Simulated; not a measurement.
Reference: BN (F-43m), PBE, rigid bands (plane waves, PAW, scalar-relativistic); axes and stresses refer to this cell.

```
BN
1.0
    0.00000     1.80284     1.80284
    1.80284     0.00000     1.80284
    1.80284     1.80284     0.00000
B N
1 1
Direct
  0.00000   0.00000   0.00000
  0.25000   0.25000   0.25000
```

electron conductivity mass: 0.39 mₑ
hole conductivity mass: 0.70 mₑ
band gap: 4.48 eV

**Question.** Change: biaxial stress in (001) of -18 GPa (compression positive). What happens to electron conductivity mass, hole conductivity mass, band gap?

**Answer.** electron conductivity mass moves little, to 0.40 mₑ; hole conductivity mass drops to 0.64 mₑ; band gap drops to 3.90 eV.

**Question.** Change: biaxial stress in (001) of -27 GPa (compression positive). What happens to electron conductivity mass, hole conductivity mass, band gap?

**Answer.** electron conductivity mass moves little, to 0.40 mₑ; hole conductivity mass falls to 0.60 mₑ; band gap falls to 3.61 eV.

Masses are for dilute carriers at 300 K, harmonic means over directions unless an axis is named. Spin-orbit coupling is left out unless a row names it. Stresses and pressures are the targets of the relaxation.  The structure type is held under load, also where the real crystal would transform.
